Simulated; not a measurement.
The parent structure is WSe2 in the 2H-MoS2 type structure (space group P6_3/mmc, No. 194; a = 3.279 Å, c = 12.786 Å).

The values are results of Kohn–Sham DFT with the PBE-D3(BJ) functional, run with PAW and 420 eV plane waves, no spin-orbit coupling, not measurements.

Its layers were stacked by one of the rules below, which may also give the parent back, and the result was relaxed. Results:

| quantity | base | after |
|---|---|---|
| band gap | 0.87 eV | 0.87 eV |
| gap character (in this cell's own zone, which can be folded) | indirect, Γ → K–Γ (47 % along) | indirect, Γ → K–Γ (47 % along) |
| gap between layers | – | 3.02 Å |
| layer repeat distance | – | 6.39 Å |
| energy relative to the base (σ→0) | 0 meV/atom | 0 meV/atom |

Problem. Name the stacking that was used. Turns are about an axis through the centre of a W–Se hexagon, and a₁ and a₂ are in-plane vectors at 60° to each other.
(A) two layers a cell, second turned by 180° and shifted by [0, 0], start P6_3/mmc
(B) two layers a cell, second turned by 180° and shifted by (a₁+a₂)/3, start P6_3/mmc
(C) one layer a cell, next layer shifted by [0, 0], start P-6m2

Solution. A, two layers a cell, second turned by 180° and shifted by [0, 0], start P6_3/mmc. This is the stacking of the 2H parent itself, with Se above W, so the structure, energy and gap stay the same. For comparison, the gap between layers in the other runs: one layer a cell, next layer shifted by [0, 0], start P-6m2 gives 3.63 Å; two layers a cell, second turned by 180° and shifted by (a₁+a₂)/3, start P6_3/mmc gives 3.60 Å.

Spin-orbit coupling is missing from the scalar runs, and it is large for W. Relaxations keep the symmetry of their start, so a distortion to a lower symmetry or another phase is not found. Labels are those of the standard path for the cell's own space group.
